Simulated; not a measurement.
The parent structure is YN in the rock salt structure (space group Fm-3m, No. 225; a = 4.856 Å). Axes: x, y, z lie along the cube axes.

The values are results of PBEsol, PAW, 420 eV (no spin-orbit coupling), not measurements.

Base values:

```
Quantity                     Result
------------  ---------------------
Pressure                    0.0 GPa
Valley order  X along ⟨100⟩ 0.08 eV
```

Now apply this change: biaxial strain +1.50 %, plane normal [001], relaxed out of plane (Cartesian); in-plane vectors clamped, the third vector and the atoms free.

### Question
What happens to the pressure?

### Answer
The pressure (mean of the normal stresses, compression positive) goes from zero to -3.5 GPa.

### Question
Estimate the effect on the valley order.

### Answer
The valley order (the lowest conduction-band minima on the path, energy above the VBM, named in the base's zone) changes from X along ⟨100⟩ 0.08 eV to X along [001] 0.01 eV; X along [100] 0.08 eV.

The levels and masses belong to the bands next to the band gap. No phonon test of stability was made. The final runs are not spin-polarised. The strained crystal's gap of 0.01 eV is smaller than the smearing width (0.05 eV), so it is close to closing at this level.
